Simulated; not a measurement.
Start from BeSe in the zinc blende structure (space group F-43m, No. 216; a = 5.129 Å).

The other end (x = 1) is BeS in the zinc blende structure (space group F-43m, No. 216): 14.15 Å³/atom, gap 2.91 eV.

Method: DFT with PBEsol, PAW potentials and a 420 eV plane-wave cutoff, no SOC.

S replaces a fraction x of Se; each row is one arrangement (x, atoms in the cell, starting space group or random), fully relaxed.

One change was made to it. Results:

The mean first-shell distances amounts to Se–Be 2.211 Å (end compound 2.221 Å), S–Be 2.127 Å (end compound 2.095 Å); the gap character (in this cell's own zone, which can be folded) comes out as direct at Γ; the volume per atom decreases by 0.709 Å³, from 16.86 Å³ to 16.16 Å³.

Task: Name the change that was made.
(A) x(S) = 0.75, 8 atoms, Amm2
(B) x(S) = 0.333, 6 atoms, P3m1
(C) x(S) = 0.667, 6 atoms, Imm2
(D) x(S) = 0.25, 8 atoms, P-43m

Result: D, x(S) = 0.25, 8 atoms, P-43m. For comparison, the mean first-shell distances in the other runs: x(S) = 0.333, 6 atoms, P3m1 gives Se–Be 2.202 Å (end compound 2.221 Å), S–Be 2.137 Å (end compound 2.095 Å); x(S) = 0.75, 8 atoms, Amm2 gives Se–Be 2.180 Å (end compound 2.221 Å), S–Be 2.110 Å (end compound 2.095 Å); x(S) = 0.667, 6 atoms, Imm2 gives Se–Be 2.204 Å (end compound 2.221 Å), S–Be 2.105 Å (end compound 2.095 Å).

Each cell is one ordered arrangement of few atoms, which overstates ordering effects compared with a random alloy. Stability against distortions was not tested. k-point labels follow each cell's own Brillouin zone.
